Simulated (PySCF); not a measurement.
PySCF 2.14.0, BP86/def2-svp, df: Cr(O)(NMe)(Cl)(OMe) (C[N]=[Cr](=[O])([Cl])[O]C), 13 atoms. The geometry is a generated start, not checked to be a minimum at this level.

- task: energy
- method: bp86
- basis: def2-svp
- two-electron scheme: density fitting
- mol.max_memory: 3000 MB
- mf.max_cycle: 100
- mf.init_guess: minao (default)
- mf.DIIS: CDIIS (default)
- mf.diis_space: 8 (default)
- mf.conv_tol: 1e-09 (default)
- mf.grids.level: 3 (default)
- basis functions: 149
- grid points: 168936

```xyz
13

Cr     0.0381     0.5093     1.0304
O      0.8934     0.1714     2.2921
N     -0.8745    -0.7632     0.5418
C     -1.4596    -2.0088     0.3534
H     -0.8851    -2.7846     0.8753
H     -2.4735    -1.9958     0.7704
H     -1.5258    -2.2519    -0.7148
Cl    -1.4117     1.8778     1.6844
O      0.8458     1.1803    -0.2753
C      1.5665     1.4578    -1.4085
H      1.4436     2.5141    -1.6763
H      2.6306     1.2597    -1.2307
H      1.2122     0.8337    -2.2421
```

Charge 0 and multiplicity 1 are set for this test and not shown to be the ground state.

One run each on 2 threads, 1 BLAS thread. Values of level_shift (Hartree) tried: 0 (default), 0.1, 0.3, 1.

Question: Predict the course of the Fock builds along this series.

Answer: Fewest Fock builds, within one of each other: 0 (default) with 20, 0.1 with 21. The count rises to 27 at 0.3 and 85 at 1. Both of these runs stop before the limit of 100 cycles, at the same energy as the others, but are flagged as unconverged: PySCF ends with one more step without the level shift, and that step misses its convergence check.

```json
[
 {"level_shift (Hartree)": "0 (default)", "Fock builds": "20", "end": "same solution"},
 {"level_shift (Hartree)": "0.1", "Fock builds": "21", "end": "same solution"},
 {"level_shift (Hartree)": "0.3", "Fock builds": "27", "end": "same energy, final check missed"},
 {"level_shift (Hartree)": "1", "Fock builds": "85", "end": "same energy, final check missed"}
]
```
